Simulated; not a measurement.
A structure of (SiC)2/(GaN)4 wurtzite (11-20) superlattice on GaN (SiC held in this type, which need not be the stable form) off equilibrium:

```yaml
crystal:
  lattice:
    - [5.57390, 0.00000, 0.00000]
    - [0.00000, 5.24372, 0.00000]
    - [0.00000, 0.00000, 9.44275]
  atoms:
    - { symbol: Si, position: [0.00000, 0.00000, 0.00000] }
    - { symbol: C, position: [0.00000, 0.37600, 0.00000] }
    - { symbol: Si, position: [0.66667, 0.50000, 0.00000] }
    - { symbol: C, position: [0.66667, 0.87600, 0.00000] }
    - { symbol: Si, position: [0.50000, 0.00000, 0.15920] }
    - { symbol: C, position: [0.50000, 0.37600, 0.15920] }
    - { symbol: Si, position: [0.16667, 0.50000, 0.15920] }
    - { symbol: C, position: [0.16667, 0.87600, 0.15920] }
    - { symbol: Ga, position: [0.00000, 0.00000, 0.32399] }
    - { symbol: N, position: [0.00000, 0.37600, 0.32399] }
    - { symbol: Ga, position: [0.66667, 0.50000, 0.32399] }
    - { symbol: N, position: [0.66667, 0.87600, 0.32399] }
    - { symbol: Ga, position: [0.50000, 0.00000, 0.49440] }
    - { symbol: N, position: [0.50000, 0.37600, 0.49440] }
    - { symbol: Ga, position: [0.16667, 0.50000, 0.49440] }
    - { symbol: N, position: [0.16667, 0.87600, 0.49440] }
    - { symbol: Ga, position: [0.00000, 0.00000, 0.66480] }
    - { symbol: N, position: [0.00000, 0.37600, 0.66480] }
    - { symbol: Ga, position: [0.66667, 0.50000, 0.66480] }
    - { symbol: N, position: [0.66667, 0.87600, 0.66480] }
    - { symbol: Ga, position: [0.50000, 0.00000, 0.83520] }
    - { symbol: N, position: [0.50000, 0.37600, 0.83520] }
    - { symbol: Ga, position: [0.16667, 0.50000, 0.83520] }
    - { symbol: N, position: [0.16667, 0.87600, 0.83520] }
```

Method: PBE (plane waves to 420 eV, PAW). Spin–orbit coupling is left out. Its k-point mesh 4×5×3, Fermi–Dirac width 0.01 eV.

Question: What forces act on the atoms (eV/Å, in the order given), and what is the pressure?

Answer: 
| atom | Fx | Fy | Fz |
|---|---|---|---|
| Si1 | -0.073 | -0.046 | -0.731 |
| C2 | -1.600 | -1.134 | 1.039 |
| Si3 | 0.073 | -0.046 | -0.731 |
| C4 | 1.600 | -1.134 | 1.039 |
| Si5 | -0.073 | -0.046 | 0.731 |
| C6 | -1.600 | -1.134 | -1.039 |
| Si7 | 0.073 | -0.046 | 0.731 |
| C8 | 1.600 | -1.134 | -1.039 |
| Ga9 | -0.102 | 0.114 | 0.606 |
| N10 | 1.076 | 0.966 | -0.912 |
| Ga11 | 0.102 | 0.114 | 0.606 |
| N12 | -1.076 | 0.966 | -0.912 |
| Ga13 | -0.073 | 0.003 | 0.144 |
| N14 | 0.142 | 0.098 | 0.317 |
| Ga15 | 0.073 | 0.003 | 0.144 |
| N16 | -0.142 | 0.098 | 0.317 |
| Ga17 | -0.073 | 0.003 | -0.144 |
| N18 | 0.142 | 0.098 | -0.317 |
| Ga19 | 0.073 | 0.003 | -0.144 |
| N20 | -0.142 | 0.098 | -0.317 |
| Ga21 | -0.102 | 0.114 | -0.606 |
| N22 | 1.076 | 0.966 | 0.912 |
| Ga23 | 0.102 | 0.114 | -0.606 |
| N24 | -1.076 | 0.966 | 0.912 |

Pressure: -3.13 GPa.
